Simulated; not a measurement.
This concerns the energy of the reaction between neutral defects in SnO (P4/nmm). Reaction: cell B + 1/2 H2 (gas) → cell A. The sign is products less reactants.

Cell A: a supercell of 72 sites of SnO (P4/nmm) with one empty Sn site amid 4 O; two times H off the lattice sites (1 O at 0.97 Å); the closest two of these centres are 1.2 Å apart, the farthest 2.1 Å; spin state with PBE: run without spin, k-point mesh 2×2×2.
```xyz
73
Lattice="11.5099 0.0000 0.0000 0.0000 11.5099 0.0000 0.0000 0.0000 9.5219" Properties=species:S:1:pos:R:3 pbc="T T T"
Sn    -0.0006     1.8851     1.1830
Sn     1.9453    -0.0369     3.5968
O      1.9085     1.8983     0.0131
O     11.5088    -0.0322     9.4978
Sn    11.5120     1.8731     5.9116
Sn     1.9333    11.5009     8.3708
O      1.8732     1.8522     4.7339
O      0.0013    -0.0789     4.7152
Sn     0.0006     5.7825     1.1832
Sn     1.9044     3.8372     3.6097
O      1.8977     5.7692     9.5262
O     11.5100     3.8287     9.5938
Sn    11.5132     5.8007     5.9126
Sn     1.8830     3.8331     8.3857
O      1.8628     5.8230     4.7263
O     11.5127     3.8333     4.8332
Sn    -0.0001     9.5966     1.1649
Sn     1.9393     7.7198     3.5977
O      1.9589     9.5966     0.0253
O      0.0012     7.7126    -0.0110
Sn    11.5124     9.6003     5.9295
Sn     1.9261     7.6852     8.3708
O      1.9886     9.6001     4.8073
O     11.5135     7.7653     4.7288
Sn     3.8280     1.9332     1.1660
Sn     5.7587    11.4976     3.5560
O      5.7563     1.9672     9.5399
O      3.8626     0.0249     0.0192
Sn     3.7514     1.9790     5.9163
Sn     5.7561     0.0347     8.3539
O      5.7595     1.9723     4.7730
O      3.8953     0.0350     4.7628
Sn     3.8197     5.7417     1.1653
O      5.7537     5.7136     0.0302
O      3.7984     3.8391     9.4981
Sn     3.7382     5.7044     5.9203
Sn     5.7548     3.8415     8.3552
O      5.7549     5.7122     4.7933
O      3.6805     3.8434     4.8139
Sn     3.8702     9.5897     1.1500
Sn     5.7563     7.6819     3.5566
O      5.7550     9.5838    -0.0616
O      3.8492     7.6455     9.5362
Sn     3.8847     9.5941     5.9164
Sn     5.7540     7.6336     8.3532
O      5.7576     9.5865     4.6752
O      3.8813     7.6421     4.7602
Sn     7.6827     1.9343     1.1661
Sn     9.5686    -0.0379     3.5971
O      9.6005     1.8996     0.0113
O      7.6488    11.5334     0.0220
Sn     7.7655     1.9784     5.9179
Sn     9.5758    11.5002     8.3710
O      9.6412     1.8530     4.7326
O      7.6217    11.5430     4.7657
Sn     7.6896     5.7425     1.1650
Sn     9.6107     3.8379     3.6094
O      9.6134     5.7704     9.5278
O      7.7116     3.8418    -0.0240
Sn     7.7746     5.7033     5.9187
Sn     9.6271     3.8344     8.3856
O      9.6530     5.8233     4.7281
O      7.8344     3.8433     4.8134
Sn     7.6397     9.5877     1.1500
Sn     9.5765     7.7183     3.5974
O      9.5510     9.5939     0.0252
O      7.6593     7.6440     9.5334
Sn     7.6302     9.5914     5.9163
Sn     9.5846     7.6844     8.3705
O      9.5261     9.5969     4.8070
O      7.6315     7.6393     4.7577
H      5.7635     2.7936     4.2478
H      5.7502     4.8896     4.2702
```

Cell B: a supercell of 72 sites of SnO (P4/nmm) with one empty Sn site amid 4 O; H off the lattice sites (1 O at 0.98 Å); the closest two of these centres are 1.2 Å apart; an odd number of electrons; spin state with PBE: no moments, k-point mesh 2×2×2.
```
CELL_PARAMETERS angstrom
     11.50995     0.00000     0.00000
      0.00000    11.50995     0.00000
      0.00000     0.00000     9.52194
ATOMIC_POSITIONS crystal
  Sn 0.00001 0.16480 0.12345
  Sn 0.16964 0.99765 0.37755
  O  0.16692 0.16483 0.00181
  O  0.00005 0.99866 0.99745
  Sn 0.00015 0.16101 0.62059
  Sn 0.16801 0.99945 0.87920
  O  0.16466 0.15806 0.49956
  O  0.00019 0.99515 0.49229
  Sn 0.00002 0.50100 0.12247
  Sn 0.16551 0.33353 0.38071
  O  0.16427 0.50074 0.99842
  O  0.00000 0.33160 0.00454
  Sn 0.00009 0.50227 0.61906
  Sn 0.16517 0.33275 0.87919
  O  0.15786 0.50468 0.49169
  O  0.00009 0.32851 0.50730
  Sn 0.00007 0.83393 0.12191
  Sn 0.16518 0.66999 0.37809
  O  0.16844 0.83393 0.00154
  O  0.00004 0.66937 0.00039
  Sn 0.00018 0.83729 0.62265
  Sn 0.16645 0.66729 0.87751
  O  0.17081 0.83761 0.50408
  O  0.00015 0.67687 0.50204
  Sn 0.33314 0.16698 0.12276
  Sn 0.50015 0.99510 0.37359
  O  0.50005 0.16925 0.99981
  O  0.33526 0.00023 0.00176
  Sn 0.32873 0.17179 0.62058
  Sn 0.50000 0.00097 0.87775
  O  0.50023 0.17598 0.49672
  O  0.34170 0.00139 0.50022
  Sn 0.33075 0.50032 0.12322
  O  0.50005 0.49893 0.00570
  O  0.33131 0.33418 0.00001
  Sn 0.33617 0.49592 0.61719
  Sn 0.50005 0.33508 0.87938
  O  0.50022 0.51028 0.51302
  O  0.31590 0.33334 0.50895
  Sn 0.33470 0.83211 0.12153
  Sn 0.50015 0.65729 0.37911
  O  0.50002 0.83120 0.99772
  O  0.33241 0.66514 0.00003
  Sn 0.33655 0.83118 0.61933
  Sn 0.50005 0.66416 0.87828
  O  0.50008 0.82701 0.49378
  O  0.32823 0.66609 0.49556
  Sn 0.66699 0.16691 0.12272
  Sn 0.83069 0.99759 0.37756
  O  0.83311 0.16477 0.00173
  O  0.66480 0.00020 0.00167
  Sn 0.67163 0.17156 0.62073
  Sn 0.83211 0.99937 0.87918
  O  0.83559 0.15794 0.49953
  O  0.65857 0.00125 0.50019
  Sn 0.66930 0.50033 0.12324
  Sn 0.83462 0.33347 0.38077
  O  0.83579 0.50079 0.99842
  O  0.66880 0.33416 0.00014
  Sn 0.66419 0.49602 0.61728
  Sn 0.83489 0.33280 0.87921
  O  0.84233 0.50475 0.49163
  O  0.68448 0.33330 0.50938
  Sn 0.66535 0.83215 0.12153
  Sn 0.83511 0.67007 0.37810
  O  0.83166 0.83393 0.00160
  O  0.66766 0.66519 0.00007
  Sn 0.66372 0.83118 0.61934
  Sn 0.83362 0.66733 0.87755
  O  0.82955 0.83763 0.50421
  O  0.67204 0.66624 0.49554
  H  0.50043 0.25215 0.45066
```

Reference: an isolated H2 molecule (singlet) in a box of 11 × 11 × 13 Å.

Computed with an electronic-structure code (plane waves, PAW), the program's default PAW set, cutoff 420 eV, 500 eV for r2SCAN. The structures are at rest with PBE+D3(BJ), within the held lattices; other levels are single points on them. Neutral cells; Fermi-Dirac smearing of at most 0.05 eV in the solids, energies taken to zero width. The lattices are those relaxed with PBE+D3(BJ), so at other levels the solids can be strained, which adds to the spread. Larger cells are relaxed from a start prepared with the learned potential CHGNet till forces fall under 0.03 eV/Å, which some starts already meet. A dispersion term (D3(BJ), or D4 for r2SCAN) was computed beside these levels and is taken off wherever the name lacks it. The PAW files were made for PBE and serve at the other functionals too. Space groups of crystals are read within 0.01 Å. Static lattices, no vibrational contributions. No structure search was made; lower ones may exist. Spin-orbit coupling is left out. No correction for cell size. Cell B has symmetry Pm within 0.02 Å and got no random move, so less symmetric positions, which may lie lower, weren't tried.

Problem. Predict the value from PBE.

Solution. -0.41 eV, for cell B + 1/2 H2 (gas) → cell A.

Problem. List the value at the remaining levels and say how far they part.

Solution. 
```
Level       value (eV)  less PBE
----------  ----------  --------
PBE+D3(BJ)       -0.52     -0.11
r2SCAN           -0.35      0.06
```

The levels shown span 0.17 eV, from PBE+D3(BJ) (-0.52) to r2SCAN (-0.35).

The program is a code for electronic structure.
